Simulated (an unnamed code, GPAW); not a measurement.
An unnamed-code input for a self-consistent single point of MnGa4 (Im-3m, 5 atoms in the cell) (DFT, PBEsol, plane waves, PAW files made with PBE):

Unnamed-code input:
```yaml
crystal:
  lattice:
    - [-2.71642800, 2.71642800, 2.71642800]
    - [2.71642800, -2.71642800, 2.71642800]
    - [2.71642800, 2.71642800, -2.71642800]
  atoms:
    - { symbol: Mn, position: [0.00000000, 0.00000000, 0.00000000], spin: 4.0 }
    - { symbol: Ga, position: [0.00000000, 0.00000000, 0.50000000] }
    - { symbol: Ga, position: [0.00000000, 0.50000000, 0.00000000] }
    - { symbol: Ga, position: [0.50000000, 0.50000000, 0.50000000] }
    - { symbol: Ga, position: [0.50000000, 0.00000000, 0.00000000] }
kpoints:
  mp_grid:
    grid: [6, 6, 6]
hamiltonian:
  xc: pbesol
  pseudopotentials:
    paw: { folder: ./paw }
    kind: paw
magnetization:
  spin_polarized: true
scf:
  occupations:
    method: fermi_dirac
    width: 0.1
output:
  forces: true
  eigenvalues: true
  stress: true
```

Problem. Write the same calculation as an input for GPAW.

Solution. This is the input that was run; spellings and numerical settings could be chosen otherwise.

```python
from ase import Atoms
from ase.units import GPa
from gpaw import GPAW, PW, FermiDirac

atoms = Atoms(['Mn', 'Ga', 'Ga', 'Ga', 'Ga'],
              cell=[[-2.716428, 2.716428, 2.716428],
                    [2.716428, -2.716428, 2.716428],
                    [2.716428, 2.716428, -2.716428]],
              positions=[[0.000000, 0.000000, 0.000000],
                         [1.358214, 1.358214, -1.358214],
                         [1.358214, -1.358214, 1.358214],
                         [1.358214, 1.358214, 1.358214],
                         [-1.358214, 1.358214, 1.358214]],
              pbc=True)

atoms.set_initial_magnetic_moments([4.0, 0.0, 0.0, 0.0, 0.0])

calc = GPAW(spinpol=True,
            mode=PW(850),
            xc='PBEsol',
            kpts={'size': (6, 6, 6), 'gamma': True},
            occupations=FermiDirac(0.1),
            nbands=-13,
            symmetry={'symmorphic': False, 'tolerance': 0.0005},
            maxiter=100)

atoms.calc = calc

energy = atoms.get_potential_energy()
print('Energy (eV):', round(energy, 6))
forces = atoms.get_forces()
print('Forces (eV/Ang):')
print(forces.round(5))
stress = atoms.get_stress()
print('Stress (GPa, Voigt):', (stress / GPa).round(4))
```

Basis settings and potentials, where a program has them, do not carry over. This input uses DFT PBEsol, plane waves, GPAW PAW datasets PBEsol (made by gpaw-setup). Its Ga dataset has 3 valence electrons, with the 3d shell frozen in the core, while the unnamed code's has 13, with 3d among them, so the two pressures do not compare like with like. Both were run: pressure 4.77 GPa in the unnamed code and 6.02 in GPAW; size of the net moment 0.06 μB/atom in the unnamed code and 0.05 in GPAW. The unnamed code's pressure is the one without its finite-basis correction.

On GPAW: the starting cell comes from a database of computed structures (which also holds hypothetical and non-ambient phases and stackings), without a prior relaxation at this level. For this run, on top of that: lattice scaled by 0.98. The moments shrank to a small part of their start, a low-spin state that need not be the lowest. With a pressure of about 6 GPa the cell is away from its equilibrium volume at this level.

On the unnamed code: the starting cell comes from a database of computed structures (which also holds hypothetical and non-ambient phases and stackings), without a prior relaxation at this level. For this run, on top of that: lattice scaled by 0.98. The moments shrank to a small part of their start, a low-spin state that need not be the lowest. The program warned that a starting moment was not kept. With a pressure of about 5 GPa the cell is away from its equilibrium volume at this level.
